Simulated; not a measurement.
```yaml
crystal:
  lattice:
    - [3.59319, 0.00000, 0.00000]
    - [-1.79660, 3.11180, 0.00000]
    - [0.00000, 0.00000, 26.45024]
  atoms:
    - { symbol: Sn, position: [0.00000, 0.00000, 0.00002] }
    - { symbol: C, position: [0.00000, 0.00000, 0.08350] }
    - { symbol: Sn, position: [0.66667, 0.33333, 0.11109] }
    - { symbol: C, position: [0.66667, 0.33333, 0.19445] }
    - { symbol: Sn, position: [0.33333, 0.66667, 0.22216] }
    - { symbol: C, position: [0.33333, 0.66667, 0.30553] }
    - { symbol: Sn, position: [0.00000, 0.00000, 0.33322] }
    - { symbol: C, position: [0.00000, 0.00000, 0.41657] }
    - { symbol: Sn, position: [0.66667, 0.33333, 0.44435] }
    - { symbol: C, position: [0.66667, 0.33333, 0.52782] }
    - { symbol: Sn, position: [0.00000, 0.00000, 0.55549] }
    - { symbol: C, position: [0.00000, 0.00000, 0.63894] }
    - { symbol: Sn, position: [0.66667, 0.33333, 0.66662] }
    - { symbol: C, position: [0.66667, 0.33333, 0.75007] }
    - { symbol: Sn, position: [0.00000, 0.00000, 0.77775] }
    - { symbol: C, position: [0.00000, 0.00000, 0.86120] }
    - { symbol: Sn, position: [0.66667, 0.33333, 0.88889] }
    - { symbol: C, position: [0.66667, 0.33333, 0.97232] }
```

These are PBE (plane waves to 420 eV, PAW) values and carry that method's errors. No spin–orbit coupling. Its k-point mesh 9×9×2, Fermi–Dirac width 0.01 eV.

Which polytype is this, and how does it compare with the cubic form?

SnC 9H (hccchhhhh), stacking ACBACACAC, hexagonality 67 %, space group P3m1 (a stacking that need not occur in nature); -1.2 meV/atom against 3C, layer spacing over a = 0.8179 (ideal 0.8165).
